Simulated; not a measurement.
# SrCl2: response to strain

Base system: SrCl₂ in the fluorite structure (space group Fm-3m, No. 225; a = 6.908 Å).

Strains are applied to the cell and any free atomic positions relax.

Calculations: PBEsol, PAW, 420 eV (scalar-relativistic without spin-orbit coupling).

Notes on the quantities. energy relative to the base: free energy F.

```json
[
 {"isotropic strain (%)": "-3", "energy relative to the base (meV/atom)": "29.5"},
 {"isotropic strain (%)": "-2.5", "energy relative to the base (meV/atom)": "20.1"},
 {"isotropic strain (%)": "-1.5", "energy relative to the base (meV/atom)": "7.0"},
 {"isotropic strain (%)": "-0.5", "energy relative to the base (meV/atom)": "?"},
 {"isotropic strain (%)": "0", "energy relative to the base (meV/atom)": "0.0"},
 {"isotropic strain (%)": "0.5", "energy relative to the base (meV/atom)": "0.7"},
 {"isotropic strain (%)": "1.5", "energy relative to the base (meV/atom)": "6.3"},
 {"isotropic strain (%)": "2", "energy relative to the base (meV/atom)": "10.9"},
 {"isotropic strain (%)": "2.5", "energy relative to the base (meV/atom)": "16.8"}
]
```

Question: Fit ΔE = Aε² + Bε³ (ε in %) to the rows shown and predict the withheld row.

Answer: Least squares on the printed values gives A = 2.95 and B = -0.11 meV/atom (largest residual 0.0 meV/atom); this predicts 0.8 meV/atom, and the run gives 0.8 meV/atom, in agreement.

Whether these cells are dynamically stable was not tested.
